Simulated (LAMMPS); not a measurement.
Consider a graphene sheet along its armchair direction (stresses and fluxes for a thickness of 3.35 Å), 1504 atoms, in a Müller-Plathe heat-flux run near 300 K, 100 Å from hot to cold slab in molecular dynamics.

Method: classical MD, pair style tersoff, file BNC.tersoff; code LAMMPS.

Heat flux 7.82e+10 W/m².

| distance from the cold slab (Å) | T (K) |
|---|---|
| 0.000 | 278.90 |
| 5.000 | 296.00 |
| 10.00 | 295.30 |
| 15.00 | 302.00 |
| 20.00 | 299.50 |
| 25.00 | 300.20 |
| 29.90 | 301.00 |
| 34.90 | 301.20 |
| 39.90 | 307.10 |
| 44.90 | 303.10 |
| 49.90 | 306.10 |
| 54.90 | 307.60 |
| 59.90 | 303.20 |
| 64.90 | 309.50 |
| 69.90 | 303.30 |
| 74.90 | 304.00 |
| 79.90 | 305.50 |
| 84.90 | 305.40 |
| 89.80 | 307.40 |
| 94.80 | 310.20 |
| 99.80 | 338.40 |

Task: From these data, give the lattice thermal conductivity at this length, with the temperature gradient fitted over the points from 25.00 to 79.90 Å.

Result: Conductivity is the flux over the temperature gradient, fitted over the points from 25.00 to 79.90 Å. lattice thermal conductivity at this length: 97 ± 17 W/(m K). The temperatures scatter by nearly as much as they rise over the fitted range, so this is a rough figure, and the straight-line fit alone leaves it less certain than the ± suggests.

Caution: lattice part alone, classical nuclei, a finite length: a lower bound where phonon paths are long. Caution: nuclei are classical, which matters for such light atoms.
